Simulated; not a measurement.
Consider HgS in the zinc blende structure (space group F-43m, No. 216).

```yaml
crystal:
  lattice:
    - [0.00000, 2.99579, 2.99579]
    - [2.99579, 0.00000, 2.99579]
    - [2.99579, 2.99579, 0.00000]
  atoms:
    - { symbol: Hg, position: [0.00000, 0.00000, 0.00000] }
    - { symbol: S, position: [0.25000, 0.25000, 0.25000] }
```

Cartesian axes are those of the cell as printed.

Method: plane-wave PAW DFT at the PBE level (unnamed code 420 eV), no SOC.

Base values:

The pressure is 0.0 GPa, the shortest interatomic distance is 2.594 Å and the band gap is zero.

Now apply this change: the cell is compressed by 3.00 % along z with no lateral relaxation, atoms relaxed at fixed cell.

### Question
Estimate the effect on the pressure.

### Answer
The pressure (mean of the normal stresses, compression positive) goes from zero to 1.6 GPa.

### Question
Predict the new energy relative to the base.

### Answer
The energy increases by 4.8 meV/atom.

### Question
Estimate the effect on the shortest interatomic distance.

### Answer
The shortest interatomic distance shrinks by 0.0257 Å to 2.569 Å.

### Question
Estimate the effect on the band gap.

### Answer
The band gap remains zero.

With Hg present, leaving out spin-orbit coupling can change the band edges. The cells carry an imposed strain or load. No phonon test of stability was made. All final runs are without spin polarisation. Gaps under 0.05 eV, about the width of the smearing, are given as zero. The zero or small gap of HgS can change with the level of theory.
